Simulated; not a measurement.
Wurtzite ZnTe (metastable phase) was calculated with LDA (PAW).

Run with plane-wave cutoff 520 eV, 12×12×6 k mesh (along the axes of the cell as run), Fermi–Dirac smearing 0.01 eV, scalar-relativistic PAW data made under PBE.

Results at a series of volumes:

| V (Å³/atom) | E − E_lowest (meV/atom) | P (GPa) |
|---|---|---|
| 25.853 | 7.97 | 2.467 |
| 26.392 | 1.91 | 1.161 |
| 26.930 | 0.00 | -0.004 |
| 27.469 | 1.80 | -1.045 |
| 28.008 | 6.90 | -1.975 |

Fit the third-order Birch–Murnaghan equation and give B0 and B′.

V0 = 26.928 Å³/atom, B0 = 55.1 GPa, B′ = 4.6 (fit to the energies at full precision).

Shape and atoms are relaxed at each volume.

Note: the bulk modulus comes from volumes at which shape and atoms were relaxed.

Spin–orbit coupling is not included.

Static lattice: no zero-point or thermal effects.
